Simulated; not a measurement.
Terminations of the (100) face of 3C silicon carbide against the chemical potential of C. Δμ(C) runs from -0.41 eV (Si-rich) to 0 (C-rich), a span set by the bulk's formation energy; reservoirs: graphite, silicon. Values are surface energies in J/m², without vibrational terms. The slabs are relaxed in 1×1 surface cells, which leave no room for the dimers and other reconstructions that real (100) faces form and that lower their energies. Labels give the top and bottom planes; other terminations than these are not in the comparison.

Calculation: PBE (plane waves to 420 eV, PAW).

| Δμ(C) (eV) | C / C (excess 1 C) | Si / Si (excess 1 Si) |
|---|---|---|
| -0.41 | 7.02 | 2.68 |
| -0.33 | 6.96 | 2.74 |
| -0.24 | 6.89 | 2.81 |
| -0.16 | 6.82 | 2.88 |
| -0.08 | 6.75 | 2.95 |
| 0.00 | 6.68 | 3.02 |
